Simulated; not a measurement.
Consider PtS2 in the CdI2 type structure (space group P-3m1, No. 164; a = 3.560 Å, c = 4.382 Å; relaxed with 0.1 eV smearing). At this level the layers collapse towards each other: c shrank from 5.04 Å at the start of the relaxation, and the bands overlap. Real PtS2 is a semiconductor with a much wider van der Waals gap, so the values here belong to the collapsed structure.

Calculations: unnamed code, PBEsol-D3(BJ), PAW, cutoff 420 eV, no SOC.

Before the change:

| Quantity | Value |
|---|---|
| Pressure | 0.0 GPa |

Modification: the cell is scaled by 0.9750 in all directions; the atoms relax in the strained cell.

**Question.** What happens to the pressure and largest internal atomic displacement?

**Answer.** The pressure (mean of the normal stresses, compression positive) goes from zero to 9.6 GPa; the largest internal atomic displacement comes out as 0.060 Å.

No phonon test of stability was made. All final runs are without spin polarisation.
